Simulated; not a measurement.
Consider the formation energy of the neutral 2 Te_Si in Si (diamond, Fd-3m). Reaction: 2 Te (P3₁21) + 126 Si (diamond) → cell A.

Cell A: a supercell of 128 sites of Si (diamond, Fd-3m) with two times Te on a Si site (3 Si at 2.56 Å and 1 Te at 3.21 Å); the closest two of these centres are 3.2 Å apart; spin state with PBE: run without spin, k-point mesh 2×2×2.
```
CELL_PARAMETERS angstrom
     15.33416     0.00000     0.00000
      7.66708    13.27977     0.00000
      7.66708     4.42659    12.52029
ATOMIC_POSITIONS crystal
  Si 0.06264 0.06240 0.06240
  Si 0.00004 0.99999 0.99999
  Si 0.06210 0.06272 0.31234
  Si 0.99996 0.00034 0.24965
  Si 0.06210 0.06272 0.56285
  Si 0.99869 0.00142 0.49994
  Si 0.06264 0.06240 0.81255
  Si 0.99996 0.00034 0.75005
  Si 0.06210 0.31234 0.06272
  Si 0.99996 0.24965 0.00034
  Si 0.06220 0.31260 0.31260
  Si 0.99996 0.24996 0.24996
  Si 0.06210 0.31234 0.56285
  Si 0.99996 0.24996 0.50012
  Si 0.06198 0.31222 0.81290
  Si 0.99996 0.24965 0.75005
  Si 0.06210 0.56285 0.06272
  Si 0.99869 0.49994 0.00142
  Si 0.06210 0.56285 0.31234
  Si 0.99996 0.50012 0.24996
  Si 0.05735 0.56329 0.56329
  Si 0.99869 0.49994 0.49994
  Si 0.05735 0.56329 0.81608
  Si 0.00025 0.49957 0.75009
  Si 0.06264 0.81255 0.06240
  Si 0.99996 0.75005 0.00034
  Si 0.06198 0.81290 0.31222
  Si 0.99996 0.75005 0.24965
  Si 0.05735 0.81608 0.56329
  Si 0.00025 0.75009 0.49957
  Si 0.06198 0.81290 0.81290
  Si 0.00025 0.75009 0.75009
  Si 0.31227 0.06248 0.06248
  Si 0.25002 0.99989 0.99989
  Si 0.31232 0.06231 0.31269
  Si 0.24954 0.00136 0.24921
  Si 0.31227 0.06248 0.56278
  Si 0.24954 0.00136 0.49988
  Si 0.31288 0.06157 0.81278
  Si 0.25002 0.99989 0.75019
  Si 0.31232 0.31269 0.06231
  Si 0.24954 0.24921 0.00136
  Si 0.31232 0.31269 0.31269
  Si 0.24985 0.25005 0.25005
  Si 0.31291 0.30871 0.56357
  Si 0.24954 0.24921 0.49988
  Si 0.31291 0.30871 0.81480
  Si 0.24958 0.24908 0.75067
  Si 0.31227 0.56278 0.06248
  Si 0.24954 0.49988 0.00136
  Si 0.31291 0.56357 0.30871
  Si 0.24954 0.49988 0.24921
  Te 0.27816 0.57395 0.57395
  Si 0.23986 0.49195 0.49195
  Si 0.31291 0.56357 0.81480
  Si 0.23986 0.49195 0.77625
  Si 0.31288 0.81278 0.06157
  Si 0.25002 0.75019 0.99989
  Si 0.31291 0.81480 0.30871
  Si 0.24958 0.75067 0.24908
  Si 0.31291 0.81480 0.56357
  Si 0.23986 0.77625 0.49195
  Si 0.31288 0.81278 0.81278
  Si 0.24958 0.75067 0.75067
  Si 0.56248 0.06261 0.06261
  Si 0.50023 0.00002 0.00002
  Si 0.56248 0.06261 0.31231
  Si 0.49962 0.00093 0.24972
  Si 0.56296 0.06114 0.56262
  Si 0.50023 0.00002 0.49972
  Si 0.56296 0.06114 0.81329
  Si 0.50018 0.00019 0.74981
  Si 0.56248 0.31231 0.06261
  Si 0.49962 0.24972 0.00093
  Si 0.56292 0.31183 0.31183
  Si 0.49962 0.24972 0.24972
  Si 0.57264 0.28625 0.57055
  Si 0.49959 0.24770 0.49893
  Si 0.56292 0.31183 0.81342
  Si 0.49959 0.24770 0.75379
  Si 0.56296 0.56262 0.06114
  Si 0.50023 0.49972 0.00002
  Si 0.57264 0.57055 0.28625
  Si 0.49959 0.49893 0.24770
  Si 0.57264 0.57055 0.57055
  Te 0.53434 0.48855 0.48855
  Si 0.56296 0.56262 0.81329
  Si 0.49959 0.49893 0.75379
  Si 0.56296 0.81329 0.06114
  Si 0.50018 0.74981 0.00019
  Si 0.56292 0.81342 0.31183
  Si 0.49959 0.75379 0.24770
  Si 0.56296 0.81329 0.56262
  Si 0.49959 0.75379 0.49893
  Si 0.56265 0.81245 0.81245
  Si 0.50018 0.74981 0.74981
  Si 0.81246 0.06251 0.06251
  Si 0.74986 0.00010 0.00010
  Si 0.81254 0.06216 0.31245
  Si 0.74986 0.00010 0.24995
  Si 0.81381 0.06108 0.56256
  Si 0.75040 0.99978 0.49965
  Si 0.81254 0.06216 0.81285
  Si 0.75040 0.99978 0.75016
  Si 0.81254 0.31245 0.06216
  Si 0.74986 0.24995 0.00010
  Si 0.81225 0.31241 0.31241
  Si 0.75052 0.24960 0.24960
  Si 0.81225 0.31241 0.56293
  Si 0.75515 0.24642 0.49921
  Si 0.81254 0.31245 0.81285
  Si 0.75052 0.24960 0.75028
  Si 0.81381 0.56256 0.06108
  Si 0.75040 0.49965 0.99978
  Si 0.81225 0.56293 0.31241
  Si 0.75515 0.49921 0.24642
  Si 0.81381 0.56256 0.56256
  Si 0.75515 0.49921 0.49921
  Si 0.81254 0.56238 0.81254
  Si 0.75040 0.49965 0.75016
  Si 0.81254 0.81285 0.06216
  Si 0.75040 0.75016 0.99978
  Si 0.81254 0.81285 0.31245
  Si 0.75052 0.75028 0.24960
  Si 0.81254 0.81254 0.56238
  Si 0.75040 0.75016 0.49965
  Si 0.81254 0.81254 0.81254
  Si 0.75030 0.74990 0.74990
```

Reference: Te (P3₁21), 3 atoms in the cell, k-point mesh 12×12×6 on the run's own vectors. Conventional cell: a = b = 4.316 Å, c = 5.967 Å, α = β = 90.00°, γ = 120.00°.

Reference: Si (diamond, Fd-3m), 128 atoms in the cell, the relaxed perfect crystal repeated, atoms not moved again, k-point mesh 2×2×2 on the run's own vectors.

All numbers come from an electronic-structure code, plane waves with PAW, the program's default PAW set, cutoff 420 eV, 500 eV for r2SCAN. The structures are at rest with PBE+D3(BJ), within the held lattices; other levels are single points on them. Neutral cells; Fermi-Dirac smearing of at most 0.05 eV in the solids, energies taken to zero width. The lattices are those relaxed with PBE+D3(BJ), so at other levels the solids can be strained, which adds to the spread. Larger cells are relaxed from a start prepared with the learned potential CHGNet, on a coarser mesh till forces fall under 0.03 eV/Å, which some starts already meet. A dispersion term (D3(BJ), or D4 for r2SCAN) was computed beside these levels and is taken off wherever the name lacks it. The PAW files were made for PBE and serve at the other functionals too. Space groups of crystals are read within 0.01 Å. No zero-point or thermal terms. Cells are local rest points, mostly with their start's symmetry. Spin-orbit coupling is left out. No correction for cell size. Mesh and cell size may move defect energies by 0.1 eV or more. Cell A has symmetry R-3m within 0.02 Å and got no random move, so less symmetric positions, which may lie lower, weren't tried.

Q: What is the computed value (PBE)?

A: 3.46 eV, for 2 Te (P3₁21) + 126 Si (diamond) → cell A.

Q: How does the value move with the functional?

A: 
| Method | value (eV) | less PBE |
|---|---|---|
| r2SCAN | 3.60 | 0.14 |
| r2SCAN+D4 | 3.47 | 0.01 |

The levels shown span 0.14 eV, from PBE (3.46) to r2SCAN (3.60).
